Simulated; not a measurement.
**Ru on the (0001) surface of wurtzite GaN (2x2 with 3 H on 4 top atoms; a constructed slab, bottom: 3 H on 4 bottom sites), one in a cell of 36 Å², started at the site 'hollow H'**

Host crystal: wurtzite GaN, with a band gap (PBE, scalar-relativistic without spin-orbit coupling).

Level of theory: PBE (plane waves to 420 eV, PAW).

Slab: 47 atoms, 13.8 Å thick at the start with caps and adatoms under the adsorbate (thin: gaps and levels are the slab's own); k 4x4x1, smearing 0.01 eV, dipole-corrected; 23 atoms held, the rest relaxed; no symmetry held; spin-polarised, ending with about 1.9 μB a cell, a value that depends on the mesh; orders that need a larger cell were not tried, no spin-orbit, no U, no dispersion correction. The slab shows no gap over 0.04 eV on its mesh. At the end it is bonded to 3 Ga + 2 H. In PBE this state lies 0.16 eV over the lowest of the starts that converged ('hollow H-H-H').

```
Quantity                                                                                                                                                                                       Result
--------------------------------------------------------------------------------------------------------------  -------------------------------------------------------------------------------------
energy of the end state, in which the adsorbate took H from the surface, giving HRu, against an atom of hcp Ru                                                                                3.17 eV
change of the step from the bottom to the top vacuum level, against the clean slab                                                                                                           -0.51 eV
energy released by relaxation                                                                                                                                                                 2.03 eV
height of the binding atom over the mean of the host atoms within 0.3 Å of the top one                                                                                                        0.000 Å
largest move of a host atom                                                                                                                                                                    2.13 Å
caution                                                                                                              the clean host was not checked against rearrangement in a larger or rattled cell
caution                                                                                                         the host itself rearranges in this cell, so the energy holds part of a reconstruction
note                                                                                                                                  in the relaxation the adsorbate left its starting site by 0.8 Å
```

A negative adsorption energy means that the adsorbate is more stable on the surface than in its reference.
